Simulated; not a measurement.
**Size effect: SrVO$_{3}$ (Pm-3m) beside Cu**

SrVO3 (Pm-3m): ρ₀ = 12.7 μΩ·cm, ℓ = 11.0 nm. Cu (Fm-3m): ρ₀ = 1.66 μΩ·cm, ℓ = 40.5 nm. Both at 300 K by PBEsol, DFPT electron-phonon coupling, linearised Boltzmann equation (plane waves, PAW, scalar-relativistic); third figures are kept for the arithmetic, and halving the electron mesh moves ρ₀ by up to 1 and 1 % at 300 K, and ℓ by up to 7 and 1 % (the most at any temperature). Cell of SrVO$_{3}$ (Pm-3m): a = 3.810 Å, b = 3.810 Å, c = 3.810 Å, α = 90.00°, β = 90.00°, γ = 90.00°.

Square wire of width d: ρ = ρ₀ {1 + (3/4)(1 − p) ℓ/d + (3/2) [R/(1 − R)] ℓ/D}, with p = 0.5, R = 0.4, D = d.

Question: Write ρ(d) for both metals.

Answer: With D = d the size term is Kρ₀ℓ/d, K = 0.75 × 0.5 + 1.5 × 0.4/0.60 = 1.38. SrVO$_{3}$ (Pm-3m): ρ₀ℓ = 14.0×10⁻¹⁶ Ω·m², ρ = 12.7 + 193/d. Cu: 6.72×10⁻¹⁶ Ω·m², ρ = 1.66 + 92.8/d (μΩ·cm, d in nm).

Question: By these numbers, below which width does SrVO$_{3}$ (Pm-3m) have the lower resistivity?

Answer: Nowhere: neither ρ₀ nor ρ₀ℓ of SrVO$_{3}$ (Pm-3m) lies under that of Cu.

Question: Give copper a liner of 2.5 nm on each side that carries no current, and suppose that SrVO$_{3}$ (Pm-3m) needs no liner. Tabulate ρL/d² for L = 1 μm against the trench width w. Take w = 10, 12, 14, 30 nm.

Answer: 
| w (nm) | ρ, SrVO$_{3}$ (Pm-3m) (μΩ·cm) | Ω/μm, SrVO$_{3}$ (Pm-3m) | core d (nm) | ρ, Cu (μΩ·cm) | Ω/μm, Cu |
|---|---|---|---|---|---|
| 10 | 32 | 3200 | 5 | 20 | 8100 |
| 12 | 29 | 2000 | 7 | 14.9 | 3000 |
| 14 | 26 | 1350 | 9 | 12.0 | 1480 |
| 30 | 19.1 | 210 | 25 | 5.4 | 86 |

The line of SrVO$_{3}$ (Pm-3m) has the lower resistance at w = 10, 12, 14 nm. The line of Cu has the lower resistance at w = 30 nm. For Cu, d lies under 0.3 ℓ at w = 10, 12, 14 nm, where the formula is only a guide.

The formula is the first-order form of the Fuchs-Sondheimer and Mayadas-Shatzkes models for a square wire of an isotropic metal and fails where d lies far under ℓ. Specularity, reflection and grain size are typed assumptions. With a current-weighted ℓ the product lies above the one-path value, by more the wider the paths spread. Only scattering by phonons is counted in ρ₀ and ℓ. SrVO$_{3}$ is a correlated metal, in which scattering of electrons by each other adds to the resistivity, so its ρ₀ here is likely too low and its lead in narrow trenches may not hold. Impurities, surface states and whether the polymorph can be grown are also outside these numbers.

Formula and space group known from diffraction (Crystallography Open Database), not checked to be the room-temperature form: SrVO3 (Pm-3m). Treated as nonmagnetic (a ferromagnetic start lost its moment, other orders weren't tried): SrVO3 (Pm-3m).
